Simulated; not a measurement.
## A hop of interstitial Li in rock-salt PbS, charge state +1

Defect: interstitial Li in rock-salt PbS, charge state +1. Calculation: PBE, PAW (plane waves to 420 eV).

Cell of 64 host sites held at the relaxed PBE lattice; one k-point at (0.250, 0.250, 0.250); Fermi-Dirac width 0.05 eV, spin-restricted; finite-size errors left in. Energies are static. Spin-orbit coupling is left out. PBE gaps are too small, and in this host the defect's levels may merge with the bands. The charge state is imposed; whether it is stable for some Fermi level was not computed. Sites that were not tried may lie lower.

Barriers: single points on a 2×2×2 k-point mesh shifted by half a step at the bands' geometries.

```tsv
Route	Start site over the lowest site run (eV)	Hop (Å)	Forward barrier (eV)	Backward barrier (eV)	Neighbours at the start	Neighbours at the saddle	Saddle order	Forward, on the band's own sampling (eV)
a direct hop of Li to the next interstitial site, between two Pb and two S, which give way	0.00	3.00	0.62	0.62	4 Pb at 2.91; S at 2.50, 2 S at 2.51, S at 2.52 Å	2 Pb at 2.65; 2 S at 2.25 Å	not checked, on a symmetry element	0.60
```

Paths come from nudged elastic bands with a climbing image.  A band can be held on a symmetry element, so unchecked saddle points there may be too high.
